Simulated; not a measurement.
Sn: response to strain

The reference is Sn (space group I4/mmm, No. 139; a = 8.000 Å, c = 4.629 Å; a model cell; relaxed with 0.1 eV smearing). Axes: x, y, z lie along a, b, c of the conventional cell.

Strains are applied to the cell and any free atomic positions relax.

Levels (PAW): PBEsol (420 eV, spin-orbit coupling left out); PBEsol+SOC (420 eV, with spin-orbit coupling).

Pressures by level, all at the geometries relaxed with PBEsol:

```tsv
case	PBEsol	PBEsol+SOC
base	0.0 GPa	0.0 GPa
isotropic strain +2.79 %	-2.6 GPa	-2.6 GPa
uniaxial strain ε_zz = −1.39 %	0.6 GPa	0.6 GPa
```

Single points use the geometry relaxed with PBEsol. The spin-orbit shifts are approximate. No phonon test of stability was made. This is not the structure that Sn has at room temperature and ambient pressure.
